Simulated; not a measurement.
Unnamed-code run on the (001) slab of MgBr2 (cut from a parent of space group no. 164; 6 atoms in the cell): self-consistent single point.

Method: LDA (PW92), default PAW files made with PBE (plane waves; the unnamed code).

The change in words: vacuum of 4 angstrom (first run: 14 Å). Reference geometry:
```yaml
crystal:
  lattice:
    - [3.83818, 0.00000, 0.00000]
    - [-1.91909, 3.32396, 0.00000]
    - [0.00000, 0.00000, 23.34439]
  atoms:
    - { symbol: Mg, position: [0.00000, 0.00000, 0.36357] }
    - { symbol: Br, position: [0.33333, 0.66667, 0.42728] }
    - { symbol: Br, position: [0.66667, 0.33333, 0.29986] }
    - { symbol: Mg, position: [0.00000, 0.00000, 0.63643] }
    - { symbol: Br, position: [0.33333, 0.66667, 0.70014] }
    - { symbol: Br, position: [0.66667, 0.33333, 0.57272] }
```

Reference input (self-consistent single point, DFT, LDA (PW92), plane waves, default PAW files made with PBE): basis.ecutwfc = 420 eV; kpoints.mp_grid.grid = 7 7 1; hamiltonian.xc = lda; hamiltonian.pseudopotentials = {kind: paw} (the program's default PAW files); scf.occupations.method = fermi_dirac; scf.occupations.width = 0.05 eV. This run's input differs from it in these lines:

Unnamed-code input:
```diff
@@ -5,10 +5,10 @@
     - [-1.919091, 3.323964, 0.000000]
-    - [0.000000, 0.000000, 23.344390]
+    - [0.000000, 0.000000, 13.344386]
   atoms:
-    - { symbol: Mg, position: [0.000000, 0.000000, 0.363565] }
-    - { symbol: Br, position: [0.333333, 0.666667, 0.427276] }
-    - { symbol: Br, position: [0.666667, 0.333333, 0.299858] }
-    - { symbol: Mg, position: [0.000000, 0.000000, 0.636431] }
-    - { symbol: Br, position: [0.333333, 0.666667, 0.700142] }
-    - { symbol: Br, position: [0.666667, 0.333333, 0.572724] }
+    - { symbol: Mg, position: [0.000000, 0.000000, 0.261323] }
+    - { symbol: Br, position: [0.333333, 0.666667, 0.372778] }
+    - { symbol: Br, position: [0.666667, 0.333333, 0.149876] }
+    - { symbol: Mg, position: [0.000000, 0.000000, 0.738670] }
+    - { symbol: Br, position: [0.333333, 0.666667, 0.850124] }
+    - { symbol: Br, position: [0.666667, 0.333333, 0.627222] }
 basis:
```

Log, with long lists cut:

```
SCF iter   1: F=—  HF=-14587.614090 eV  |F-HF|=—  |Δ(HF+E_count)|=         —  Δρ=4.78e-3  dr2=1.79e-2  ethr=1.77e-3  ⟨swp⟩=8.6  Hψ=1262  notcnv=0
all-band conjugate gradients solve this SCF's bands
preconditioner: auto → Resta (q_TF=auto, 2.209 Å⁻¹)
SCF iter   2: F=—  HF=-14587.608222 eV  |F-HF|=—  |Δ(HF+E_count)|=   5.87e-3  Δρ=2.29e-3  dr2=6.50e-3  ethr=3.72e-5  ⟨swp⟩=2.0  Hψ=525  notcnv=0  defer=8
   [... lines left out ...]
SCF iter   4: F=—  HF=-14587.606551 eV  |F-HF|=—  |Δ(HF+E_count)|=   8.20e-5  Δρ=1.31e-4  dr2=3.71e-5  ethr=1.17e-6  ⟨swp⟩=2.0  Hψ=323  notcnv=0  defer=8
SCF iter   5: F=—  HF=-14587.606567 eV  |F-HF|=—  |Δ(HF+E_count)|=   1.53e-5  Δρ=2.81e-5  dr2=2.94e-6  ethr=7.74e-8  ⟨swp⟩=2.1  Hψ=344  notcnv=0  defer=8
SCF iter   6: F=—  HF=-14587.606568 eV  |F-HF|=—  |Δ(HF+E_count)|=   1.49e-6  Δρ=6.58e-6  dr2=1.81e-7  ethr=6.12e-9  ⟨swp⟩=2.0  Hψ=315  notcnv=0  defer=8
SCF iter   7: F=-14587.606568 eV  HF=-14587.606568 eV  |F-HF|=1.15e-8  |Δ(HF+E_count)|=   8.22e-8  Δρ=2.35e-6  dr2=2.95e-8  ethr=2.08e-10  ⟨swp⟩=11.4  Hψ=1196  notcnv=0
SCF 1 converged in 7 iterations: F = -14587.606568 eV  dr2 = 2.95e-8
Free energy (F): -14587.606568 eV
Internal energy: -14587.606568 eV  (E = F + TS)
E sigma→0 (E₀):  -14587.606568 eV
Fermi energy:    3.839263 eV
--- Forces (eV/Å), atoms counted from 1 ---
  atom   1  Mg    -0.00000000     0.00000000    -0.00310307
  atom   2  Br     0.00000000     0.00000000    -0.08620771
  atom   3  Br    -0.00000000    -0.00000000     0.09480473
  atom   4  Mg     0.00000000    -0.00000000     0.00310307
  atom   5  Br     0.00000000     0.00000000    -0.09480473
  atom   6  Br    -0.00000000    -0.00000000     0.08620771
--- Stress (GPa, compression-positive) ---
       -1.768231      -0.000000      -0.000000
       -0.000000      -1.768231       0.000000
       -0.000000       0.000000      -1.209817
  P = ⅓ Tr σ = -1.5821 GPa (-15.821 kbar)
  The stress holds the Pulay correction. Without it, at fixed plane waves, as pw.x and ABINIT print it: P = -1.6048 GPa
```

The run converged in 7 iterations. Against the reference run the free energy drops by 6.3 meV/atom, the largest force goes from 0.144 to 0.095 eV/Å and the gap on the mesh goes from 4.437 to 4.222 eV.

The starting cell comes from a database of computed structures (which also holds hypothetical and non-ambient phases and stackings), without a prior relaxation at this level. The slab is cut from that crystal, and its faces are unrelaxed. Its lattice was rescaled by up to half a per cent. Spin polarisation is off, which suits this closed-shell insulator: the faces lie between the layers, so no bonds are cut. With 4 Å of vacuum, the slab still interacts with its periodic images.
